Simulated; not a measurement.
**YSi2 (1 0 0) on Si0.875Ge0.125, ordered (0 0 1) (film strained to the substrate, started from cuts of the bulks and a machine-learned relaxation)**

A periodic stack without vacuum, YSi2 (1 0 0) on Si0.875Ge0.125, ordered (0 0 1) (film strained to the substrate, started from cuts of the bulks and a machine-learned relaxation): substrate slab Ge4Si40, film Y12Si16, surface cells [[-1, 1], [-1, -1]] and [[0, -2], [2, 0]], film strained by -5.4 and -1.4 %, outermost planes Si/Si and Y/Y as cut, which need not be the usual terminations and can put a slab off its formula.

The start was prepared with a machine-learned potential, and the result is one local minimum, with the in-plane cell held and forces under 0.04 eV/Å; the film can end far from its bulk form.

The numbers are results of PBE (plane waves to 420 eV, PAW), not measurements. Spin–orbit coupling is left out; the runs are not spin-polarised; PBE gaps are too small against experiment. Its k-point mesh 4×4×1, Fermi–Dirac width 0.05 eV.

The interface area is 60.5 Å² and the period is 24.91 Å. The gaps between the outermost planes at the two interfaces comes out as 2.10 and 2.28 Å and the Si–Y contacts across the interfaces within 1.22 times the sum of covalent radii comes out as 20, mean 3.10 Å.

```xyz
72
Lattice="7.7785 0.0006 0.0521 0.0004 7.7773 -0.1493 -2.0994 2.4294 24.8497" Properties=species:S:1:pos:R:3 pbc="T T T"
Ge     4.0239     3.3548     5.1601
Ge     0.1349     7.2432     5.0594
Si     4.0251     7.2398     4.9585
Si     0.1357     3.3508     5.0071
Si     4.0490     0.7694     1.0976
Si     0.1600     4.6578     0.9969
Si     4.0554     5.7766     1.0032
Si     0.1660     1.8876     1.0519
Si     5.9874     1.3551     2.3832
Si     2.0983     5.2435     2.2825
Si     2.0998     1.3547     2.3632
Si     5.9893     5.2436     2.3146
Si     6.0289     7.2157     3.6429
Si     2.1394     3.3268     3.6915
Si     2.0392     7.2129     3.6167
Si     5.9282     3.3246     3.7174
Ge     3.9857     3.4578    10.5335
Ge     0.0966     7.3461    10.4328
Si     3.9854     7.3486    10.5738
Si     0.0960     3.4596    10.6224
Si     4.0138     1.3892     6.5231
Si     0.1248     5.2775     6.4224
Si     4.0149     5.3699     6.4478
Si     0.1255     1.4810     6.4964
Si     5.9497     1.4619     7.8932
Si     2.0607     5.3503     7.7925
Si     2.0606     1.4615     7.8676
Si     5.9500     5.3505     7.8190
Si     5.8960     7.3209     9.1391
Si     2.0065     3.4320     9.1878
Si     2.0946     7.3204     9.1140
Si     5.9837     3.4321     9.2147
Si     3.9753     1.5871    12.0181
Si     0.0863     5.4755    11.9174
Si     3.9748     5.3833    11.9453
Si     0.0854     1.4944    11.9939
Si     5.9106     1.5653    13.3824
Si     2.0216     5.4536    13.2817
Si     2.0215     1.5651    13.3553
Si     5.9110     5.4540    13.3067
Si     5.1511     7.4226    14.4731
Si     1.2616     3.5337    14.5218
Si     2.7654     7.4215    14.4547
Si     6.6545     3.5331    14.5554
Y      5.8959     5.5165    16.6127
Y      2.0075     5.5166    16.5969
Y      5.8969     9.4055    16.5483
Y      2.0069     9.4049    16.5120
Y      5.8648     3.6498    20.1077
Y      1.9922     3.6250    20.0819
Y      5.8816     7.5139    20.0333
Y      1.9757     7.5382    20.0070
Si     3.9479     7.4762    17.3905
Si     0.0558     7.4783    17.4862
Si     3.9448     3.5900    17.5869
Si     0.0584     3.5873    17.4391
Si     3.9273     5.5918    18.8655
Si     0.0587     5.5263    18.8399
Si     3.9481     9.4152    18.7912
Si     0.0383     9.4801    18.7648
Y     -1.9286     9.5377    23.5197
Y      1.9623     9.5352    23.2978
Y     -1.9271     5.6463    23.3465
Y      1.9605     5.6494    23.6203
Si     3.8832     5.5986    21.2295
Si     0.0681     5.6096    21.2026
Si     3.9575     9.4985    21.1540
Si    -0.0058     9.4869    21.1288
Si     3.9127     3.6858    22.6292
Si     0.0221     3.6862    22.5942
Si     3.9116     7.5751    22.5456
Si     0.0237     7.5742    22.5285
```
